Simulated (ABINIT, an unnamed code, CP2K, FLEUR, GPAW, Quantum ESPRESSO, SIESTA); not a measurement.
**BaP₄Pd₂ (I4/mmm, 7 atoms in the cell) computed with different codes at matched settings**

Self-consistent single point.

```xyz
7
Lattice="-3.4219 3.4219 2.9869 3.4219 -3.4219 2.9869 3.4219 3.4219 -2.9869" Properties=species:S:1:pos:R:3 pbc="T T T"
Ba     0.0000     0.0000     0.0000
P      3.4219     1.8739     0.0000
P      0.0000     1.5480     2.9869
P      1.5480     0.0000     2.9869
P      1.8739     3.4219     0.0000
Pd     0.0000     3.4219     1.4934
Pd     3.4219     0.0000     1.4934
```

All programs got the same cell, k-point mesh and kind of occupations (in the unnamed code's words: kpoints.mp_grid.grid = 6 6 6; scf.occupations.method = fermi_dirac; scf.occupations.width = 0.136 eV); potentials, basis and cutoffs are each program's usual ones.

| code | model | pressure (GPa) | largest force (eV/Å) | k-points | cutoff |
|---|---|---|---|---|---|
| CP2K | LDA (Pade form), GPW, DZVP-MOLOPT-SR-GTH basis, GTH-PADE potentials (GTH_POTENTIALS) | -5.54 | 0.525 | 216 | grid 500 Ry |
| ABINIT | LDA (PW92), PAW (JTH v2.0 LDA PAW) | -4.53 | 0.444 | 30 | 24 Ha |
| unnamed code | LDA (PW92), PAW files made with PBE | -4.83 | 0.428 | 30 | default |
| GPAW | LDA (Perdew-Wang 92), GPAW PAW datasets LDA (gpaw-data 1.0.1) | -4.24 | 0.466 | 30 | 550 eV |
| Quantum ESPRESSO | LDA (PZ), GBRV 1.5 ultrasoft (LDA) pseudopotentials | -4.49 | 0.406 | 30 | 40 Ry |
| FLEUR | LDA (Perdew-Zunger), all-electron FLAPW (FLEUR), scalar-relativistic valence | – | 0.445 | 30 | Kmax 4.5 1/bohr |
| SIESTA | LDA PW92, numerical atomic orbitals DZP, PseudoDojo LDA standard norm-conserving potentials (rewritten from UPF to PSML) | -1.57 | 0.625 | 132 | grid 400 Ry |

A dash marks a value that a program does not give, or that is left out as unsure.

The spread over the programs that give each value: pressure within 3.97 GPa; largest force within 0.219 eV/Å.

The starting cell comes from a database of computed structures (which also holds hypothetical and non-ambient phases and stackings), without a prior relaxation at this level. On the unnamed code's run: Spin polarisation is off. In the base run, with a pressure of about -5 GPa the cell is away from its equilibrium volume at this level.

**Question.** Why do the programs differ, and what cannot be compared?

**Answer.** Differences of this kind can come from the potentials, where these differ, and from what each basis and cutoff leave unconverged. The valence holds different numbers of electrons (CP2K 66, ABINIT 66, the unnamed code 66, GPAW 62, Quantum ESPRESSO 62, FLEUR 62, SIESTA 66). The zero of total energies and Fermi levels follows the potentials and each program's conventions, so they are not compared here. CP2K and SIESTA use small atom-centred bases, whose incompleteness enters pressures, forces and empty levels differently from a plane-wave cutoff. FLEUR treats all electrons, but the usual bases taken here (sphere radii, linearisation, local orbitals, empty states) were not tested for convergence, so the values are no reference for the others. The unnamed code's pressure is given at a fixed set of plane waves, as the other plane-wave codes print theirs. The same LDA comes in different parametrisations, which differ slightly. The programs reduce the same mesh by symmetry to different extents, which changes the work and not the result. In the pressure, CP2K (by 1.03) and SIESTA (by 2.94) lie more than 1 GPa from the median of the plane-wave programs. In the largest force, CP2K (0.525 eV/Å) and SIESTA (0.625 eV/Å) lie above all the plane-wave programs (0.406 to 0.466 eV/Å).

Keys are those of the unnamed code.
